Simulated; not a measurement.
**ZrSiO4, pressure series**

The parent structure is ZrSiO4 (space group I4_1/amd, No. 141; a = 6.624 Å, c = 5.989 Å).

Cell and atoms are relaxed at each pressure.

Computed with r2SCAN/PAW, scalar-relativistic without spin-orbit coupling.

Candidates:
(a) pressure 3 GPa
(b) pressure 50 GPa
(c) pressure 15 GPa

For the base:

- Band gap: 5.25 eV

**Question.** Order them by band gap, lowest first.

**Answer.** (a) pressure 3 GPa (5.33 eV), (c) pressure 15 GPa (5.61 eV), (b) pressure 50 GPa (6.18 eV)

Load acts through the strain it causes; cell and atoms are relaxed under it. Stability against distortions was not tested. Competing high-pressure phases were not computed.
